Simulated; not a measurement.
# (SrHfO3)4/(KTaO3)4 cubic perovskite (001) superlattice on SrHfO3 (SrHfO3 held in this type, which need not be the stable form; untilted, as the cell's symmetry holds it, where a distortion can lie lower; ending in P4mm with a mean c/a of 0.98, so no longer cubic)

A (001) superlattice of 4 unit cells of SrHfO3 and 4 of KTaO3 (both in the cubic perovskite type), in-plane lattice that of SrHfO3; the cell holds Sr4O24Hf4K4Ta4 (SrHfO3 held in this type, which need not be the stable form; untilted, as the cell's symmetry holds it, where a distortion can lie lower; ending in P4mm with a mean c/a of 0.98, so no longer cubic). Offsets are the edge of KTaO3 less that of SrHfO3. The two interfaces differ (HfO2/KO and TaO2/SrO) and are polar, as the KO and TaO2 layers carry formal charges while SrO and HfO2 are neutral; the offsets given do not tell the two apart. In the relaxed superlattice the SrHfO3 layers are polar, with cations shifted against oxygen along the normal, but the band edges come from non-polar bulk cells (cubic SrHfO3, strained KTaO3). The offsets are therefore rough, and the sign of the small valence offset is not settled.

Levels used, each named beside its values: PBE (plane waves to 420 eV, PAW); HSE06 (plane waves to 420 eV, PAW). Geometries and values that name no level are of the first. No spin–orbit coupling; the runs are not spin-polarised. Its k-point mesh 9×9×1, Fermi–Dirac width 0.05 eV. HSE06 ran on meshes of its own (5×5×5); its edges and gaps are taken over the mesh and over extra points off it, mostly where PBE has its edges.

* **period**: 32.68 Å
* **in-plane lattice vector**: 4.150 Å
* **strain of bulk KTaO3 held on this lattice, in plane and along the normal**: +3.13 %, then -1.05 %
* **slope of the mean potential energy in SrHfO3**: +2.1 MV/cm × e
* **slope of the mean potential energy in KTaO3**: -2.1 MV/cm × e
* **valence offset, KTaO3 less SrHfO3 (PBE)**: +0.04 eV
* **valence offset, KTaO3 less SrHfO3 (HSE06 edges on the PBE line-up)**: +0.01 eV
* **conduction offset, KTaO3 less SrHfO3 (HSE06 edges on the PBE line-up)**: -2.08 eV

```yaml
crystal:
  lattice:
    - [4.15038, 0.00000, 0.00000]
    - [0.00000, 4.15038, 0.00000]
    - [0.00000, 0.00000, 32.68392]
  atoms:
    - { symbol: Sr, position: [0.00000, 0.00000, 0.00382] }
    - { symbol: O, position: [0.50000, 0.50000, 0.99776] }
    - { symbol: Hf, position: [0.50000, 0.50000, 0.06453] }
    - { symbol: O, position: [0.50000, 0.00000, 0.05885] }
    - { symbol: O, position: [0.00000, 0.50000, 0.05885] }
    - { symbol: Sr, position: [0.00000, 0.00000, 0.13372] }
    - { symbol: O, position: [0.50000, 0.50000, 0.12592] }
    - { symbol: Hf, position: [0.50000, 0.50000, 0.19232] }
    - { symbol: O, position: [0.50000, 0.00000, 0.18707] }
    - { symbol: O, position: [0.00000, 0.50000, 0.18707] }
    - { symbol: Sr, position: [0.00000, 0.00000, 0.26216] }
    - { symbol: O, position: [0.50000, 0.50000, 0.25398] }
    - { symbol: Hf, position: [0.50000, 0.50000, 0.32032] }
    - { symbol: O, position: [0.50000, 0.00000, 0.31514] }
    - { symbol: O, position: [0.00000, 0.50000, 0.31514] }
    - { symbol: Sr, position: [0.00000, 0.00000, 0.39034] }
    - { symbol: O, position: [0.50000, 0.50000, 0.38207] }
    - { symbol: Hf, position: [0.50000, 0.50000, 0.44745] }
    - { symbol: O, position: [0.50000, 0.00000, 0.44182] }
    - { symbol: O, position: [0.00000, 0.50000, 0.44182] }
    - { symbol: K, position: [0.00000, 0.00000, 0.51082] }
    - { symbol: O, position: [0.50000, 0.50000, 0.51194] }
    - { symbol: Ta, position: [0.50000, 0.50000, 0.57096] }
    - { symbol: O, position: [0.50000, 0.00000, 0.57250] }
    - { symbol: O, position: [0.00000, 0.50000, 0.57250] }
    - { symbol: K, position: [0.00000, 0.00000, 0.63278] }
    - { symbol: O, position: [0.50000, 0.50000, 0.63400] }
    - { symbol: Ta, position: [0.50000, 0.50000, 0.69324] }
    - { symbol: O, position: [0.50000, 0.00000, 0.69477] }
    - { symbol: O, position: [0.00000, 0.50000, 0.69477] }
    - { symbol: K, position: [0.00000, 0.00000, 0.75467] }
    - { symbol: O, position: [0.50000, 0.50000, 0.75610] }
    - { symbol: Ta, position: [0.50000, 0.50000, 0.81544] }
    - { symbol: O, position: [0.50000, 0.00000, 0.81692] }
    - { symbol: O, position: [0.00000, 0.50000, 0.81692] }
    - { symbol: K, position: [0.00000, 0.00000, 0.87600] }
    - { symbol: O, position: [0.50000, 0.50000, 0.87818] }
    - { symbol: Ta, position: [0.50000, 0.50000, 0.93834] }
    - { symbol: O, position: [0.50000, 0.00000, 0.94059] }
    - { symbol: O, position: [0.00000, 0.50000, 0.94059] }
```
